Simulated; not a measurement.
A structure of (Pb,Sn)(Se,Te) alloy cell Pb3Sn5Se5Te3 (rock salt start) off equilibrium:

```
CELL_PARAMETERS angstrom
     -6.24292     6.23673     6.24153
      6.24292    -6.23673     6.24153
      6.24292     6.23673    -6.24153
ATOMIC_POSITIONS crystal
  Pb 0.99790 0.24790 0.75000
  Pb 0.99040 0.50000 0.49040
  Pb 0.00196 0.75196 0.25000
  Sn 0.25000 0.00000 0.75000
  Sn 0.00857 0.00000 0.00857
  Sn 0.25000 0.23771 0.48771
  Sn 0.25000 0.50000 0.25000
  Pb 0.50210 0.75210 0.75000
  Sn 0.25000 0.76229 0.01229
  Sn 0.49143 0.00000 0.49143
  Pb 0.49804 0.24804 0.25000
  Sn 0.75000 0.50000 0.75000
  Pb 0.50960 0.50000 0.00960
  Sn 0.75000 0.74109 0.49109
  Sn 0.75000 0.00000 0.25000
  Sn 0.75000 0.25891 0.00891
  Se 0.49998 0.75201 0.25199
  Te 0.49992 0.00237 0.00245
  Se 0.49998 0.24799 0.74798
  Se 0.75000 0.50000 0.25000
  Te 0.49992 0.49748 0.49755
  Se 0.75371 0.75253 0.00118
  Te 0.75000 0.00000 0.75000
  Se 0.00002 0.24799 0.24801
  Se 0.74629 0.24747 0.49882
  Te 0.00008 0.50253 0.00245
  Se 0.00002 0.75201 0.75202
  Se 0.25000 0.00000 0.25000
  Te 0.00008 0.99763 0.49755
  Se 0.24865 0.24747 0.00118
  Te 0.25000 0.50000 0.75000
  Se 0.25135 0.75253 0.49882
```

Computed with PBE (plane waves to 420 eV, PAW). No spin–orbit coupling. Its k-point mesh 3×3×3, Fermi–Dirac width 0.01 eV.

**Question.** What forces act on the atoms (eV/Å, in the order given), and what is the pressure?

**Answer.** 
```csv
atom,Fx,Fy,Fz
Pb1,0.000,0.000,0.164
Pb2,0.000,0.284,0.000
Pb3,0.000,0.000,-0.069
Sn4,0.000,0.000,0.000
Sn5,0.000,-0.222,0.000
Sn6,0.341,0.000,0.000
Sn7,0.000,0.000,0.000
Pb8,0.000,0.000,-0.164
Sn9,-0.341,0.000,0.000
Sn10,0.000,0.222,0.000
Pb11,0.000,0.000,0.069
Sn12,0.000,0.000,0.000
Pb13,0.000,-0.284,0.000
Sn14,0.173,0.000,0.000
Sn15,0.000,0.000,0.000
Sn16,-0.173,0.000,0.000
Se17,0.061,0.005,0.000
Te18,-0.192,0.000,0.007
Se19,-0.061,0.005,0.000
Se20,0.000,0.000,0.000
Te21,0.192,0.000,0.007
Se22,0.000,-0.008,0.040
Te23,0.000,0.000,0.000
Se24,-0.061,-0.005,0.000
Se25,0.000,0.008,-0.040
Te26,-0.192,0.000,-0.007
Se27,0.061,-0.005,0.000
Se28,0.000,0.000,0.000
Te29,0.192,0.000,-0.007
Se30,0.000,-0.008,-0.040
Te31,0.000,0.000,0.000
Se32,0.000,0.008,0.040
```

Pressure: 0.63 GPa.
